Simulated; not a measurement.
SrTiO$_{3}$ under load (space group P4/mmm), PBEsol with spin-orbit coupling, rigid bands run with an electronic-structure code. Condition of this run: uniaxial stress zz = 2 GPa (compression positive) (the target of the relaxation). Band gap 1.83 eV, N_c = 4.78e19 cm⁻³ and N_v = 1.93e20 cm⁻³ at 300 K, conductivity masses along x (a = (3.90, 0.00, 0.00) Å; b = (0.00, 3.90, 0.00) Å; c = (0.00, 0.00, 3.87) Å) of 0.603 mₑ (electrons) and 1.98 mₑ (holes). Take k_BT = 0.02585 eV.

**Question.** What thermal injection velocity √(2k_BT/πm) limits a ballistic channel along the direction named?

**Answer.** 6.93e6 cm/s for electrons and 3.82e6 cm/s for holes, a ratio of √(m_h/m_e) = 1.81, for dilute carriers.

**Question.** What built-in voltage has an abrupt junction with N_A = 1e17 and N_D = 1e17 cm⁻³, all dopants ionised?

**Answer.** V_bi = E_g/e − (k_BT/e) ln(N_c N_v/(N_A N_D)) = 1.83 − 0.02585 × 13.73 = 1.47 V, for the computed gap.

**Question.** A film of it is 5 nm thick, with its normal along the direction named. Estimate the confinement energies in an infinite well.

**Answer.** ħ²π²/(2m t²) = 0.376 eV·nm²/(m/mₑ × t²) gives 24.9 meV for electrons and 7.60 meV for holes, so the gap would widen to about 1.86 eV. Finite barriers and nonparabolic bands lower this, and with several valleys or bands the heaviest mass along the normal sets the lowest level, not this average.

Rigid bands with the computed gap; masses take one relaxation time for all states.
